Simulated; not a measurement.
Start from Cd in the hcp (Mg type) structure (space group P6_3/mmc, No. 194).

```
CELL_PARAMETERS angstrom
      3.01606     0.00000     0.00000
     -1.50803     2.61198     0.00000
      0.00000     0.00000     5.81912
ATOMIC_POSITIONS crystal
  Cd 0.33333 0.66667 0.75000
  Cd 0.66667 0.33333 0.25000
```

The other end (x = 1) is Be in the hcp (Mg type) structure (space group P6_3/mmc, No. 194): 7.91 Å³/atom, gap zero.

The values are results of PBE/PAW, no spin-orbit coupling, not measurements.

Be replaces a fraction x of Cd; each row is one arrangement (x, atoms in the cell, starting space group or random), fully relaxed.

One change was made to it. Results:

The mixing energy is +0.38 eV/atom (to 0.01 eV only: unlike meshes or grids); the shortest interatomic distance decreases by 0.842 Å, from 3.016 Å to 2.174 Å; the deviation of the volume from the linear (Vegard-type) interpolation is +4.4 %.

What was done to the base?
A) x(Be) = 0.75, 4 atoms, Pmm2
B) x(Be) = 0.5, 8 atoms, Pmm2
C) x(Be) = 0.75, 8 atoms, Pmmn

B, x(Be) = 0.5, 8 atoms, Pmm2. For comparison, the deviation of the volume from the linear in the other runs: x(Be) = 0.75, 4 atoms, Pmm2 gives +1.9 %; x(Be) = 0.75, 8 atoms, Pmmn gives +1.3 %.

These are small ordered cells, not random alloys; other orderings at the same x differ. Stability against distortions was not tested. Pure Be stays hcp on relaxing, with a smaller c/a ratio than Cd. Under x(Be) = 0.5, 8 atoms, Pmm2, x(Be) = 0.75, 4 atoms, Pmm2 and x(Be) = 0.75, 8 atoms, Pmmn the cell changed shape so far that it is another structure.
